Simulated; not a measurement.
Start from Nb in the bcc (W type) structure (space group Im-3m, No. 229; relaxed with 0.1 eV smearing).

```
CELL_PARAMETERS angstrom
     -1.65574     1.65574     1.65574
      1.65574    -1.65574     1.65574
      1.65574     1.65574    -1.65574
ATOMIC_POSITIONS crystal
  Nb 0.00000 0.00000 0.00000
```

Cartesian axes are those of the cell as printed.

Computed with Kohn–Sham DFT with the PBE functional, run with PAW and 420 eV plane waves, without spin-orbit coupling.

Now apply this change: biaxial strain +2.00 %, plane normal [001], relaxed out of plane (Cartesian); in-plane vectors clamped, the third vector and the atoms free.

How does this affect the in-plane stress and ratio −ε⊥/ε∥?

The mean in-plane stress (compression positive) is -4.0 GPa; the ratio −ε⊥/ε∥ amounts to 1.13.

Whether these cells are dynamically stable was not tested. The final runs are not spin-polarised.
